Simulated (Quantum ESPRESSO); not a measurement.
# Short convergence ladders for NiSi2 (I4mm, 3 atoms in the cell)

```yaml
crystal:
  lattice:
    - [0.00000, 2.69688, 2.69688]
    - [2.69688, 0.00000, 2.69688]
    - [2.69688, 2.69688, 0.00000]
  atoms:
    - { symbol: Si, position: [0.25000, 0.25000, 0.25000] }
    - { symbol: Si, position: [0.75000, 0.75000, 0.75000] }
    - { symbol: Ni, position: [0.00927, 0.00927, 0.99073] }
```

Base method: PBE, PSlibrary ultrasoft (PBE) pseudopotentials (plane waves; Quantum ESPRESSO).

Base settings: ecutwfc = 50 Ry; ecutrho = 300 Ry; occupations = smearing; smearing = gauss; degauss = 0.0073499 Ry; potentials = {Si: Si.pbe-n-rrkjus_psl.1.0.0.UPF, Ni: Ni.pbe-n-rrkjus_psl.1.0.0.UPF}; K_POINTS = automatic 7 7 7 0 0 0; conv_thr = 1e-10 Ry; mixing_beta = 0.7.

The count of work is k-points × plane waves × bands × iterations; it is no time. Core times come from one kind of shared machine, to one figure; runs under 30 s give none.

**Shifted k-point meshes**

Only quantities that move along the ladder and can be compared are tabulated.

| K_POINTS | free energy less the last step's (meV/atom) | pressure (GPa) | largest difference of a force vector from the last step's (eV/Å) | count of work / last | core time / last (rough) |
|---|---|---|---|---|---|
| automatic 2 2 2 1 1 1 | 88.40 | 0.63 | 0.022 | 0.0021 | – |
| automatic 4 4 4 1 1 1 | 9.16 | 3.87 | 0.018 | 0.014 | – |
| automatic 6 6 6 1 1 1 | -0.27 | 3.75 | 0.002 | 0.044 | – |
| automatic 8 8 8 1 1 1 | -1.01 | 4.51 | 0.002 | 0.10 | 0.10 |
| automatic 10 10 10 1 1 1 | 0.35 | 4.40 | 0.004 | 0.21 | 0.2 |
| automatic 17 17 17 1 1 1 | 0.00 | 4.35 | 0.000 | 1.0 | 1 |

Coarsest K_POINTS that holds the pressure within 1 GPa of the last step, with all finer ones: automatic 4 4 4 1 1 1, at 0.014 of the last step's count of work; the step before is off by 3.7 GPa.

Coarsest K_POINTS that holds the forces within 0.01 eV/Å of the last step, with all finer ones: automatic 6 6 6 1 1 1, at 0.044 of the last step's count of work; the step before is off by 0.018 eV/Å.

Coarsest K_POINTS that holds the free energy within 2 meV/atom of the last step, with all finer ones: automatic 6 6 6 1 1 1, at 0.044 of the last step's count of work; the step before is off by 9.2 meV/atom.

**The width of Fermi-Dirac smearing**

In this ladder: smearing = fd; K_POINTS = automatic 12 12 12 0 0 0.

Narrow widths need finer meshes than wide ones, so the last steps can hold mesh noise.

Only quantities that move along the ladder and can be compared are tabulated; pressure and forces are left out.

| degauss | free energy less the last step's (meV/atom) | energy extrapolated to zero width less the last step's (meV/atom) |
|---|---|---|
| 0.073499 Ry | -599.43 | 97.19 |
| 0.036749 Ry | -119.13 | 10.88 |
| 0.02205 Ry | -38.00 | 0.08 |
| 0.0073499 Ry | 0.00 | 0.00 |

Widest degauss that holds the free energy within 5 meV/atom: not settled: the last two steps still differ by 38 meV/atom, over half the tolerance, so the ladder does not show it.

Widest degauss that holds the energy extrapolated to zero width within 0.5 meV/atom of the last step, with all finer ones: 0.02205 Ry; the step before is off by 11 meV/atom.

The extrapolation to zero width removes most of the smearing's effect on the energy.

**The number of bands**

The mesh stays at the base's, so the ladder's end is converged at best in this setting alone.

Only quantities that move along the ladder and can be compared are tabulated.

| nbnd | free energy less the last step's (meV/atom) | pressure (GPa) | largest difference of a force vector from the last step's (eV/Å) | count of work / last |
|---|---|---|---|---|
| 9 | 59.45 | 3.15 | 0.085 | 0.61 |
| 11 | 0.00 | 4.18 | 0.000 | 0.33 |
| 13 | 0.00 | 4.18 | 0.000 | 0.39 |
| 19 | 0.00 | 4.17 | 0.000 | 0.57 |
| 41 | 0.00 | 4.17 | 0.000 | 1.0 |

Coarsest nbnd that holds the forces within 0.02 eV/Å of the last step, with all finer ones: 11, at 0.33 of the last step's count of work; the step before is off by 0.085 eV/Å.

Coarsest nbnd that holds the pressure within 0.2 GPa of the last step, with all finer ones: 11, at 0.33 of the last step's count of work; the step before is off by 1.0 GPa.

Coarsest nbnd that holds the free energy within 5 meV/atom of the last step, with all finer ones: 11, at 0.33 of the last step's count of work; the step before is off by 59 meV/atom.

On the base run: the starting cell has typed, rounded lattice constants, without a prior relaxation at this level. Its lattice was rescaled by up to half a per cent. One atom was moved a little off its site on purpose. Spin polarisation is off. In the base run, with a pressure of about 4 GPa the cell is away from its equilibrium volume at this level.

Left out of this page: 2 runs of the series outside the window shown, repeating another row's setting, or not comparable.
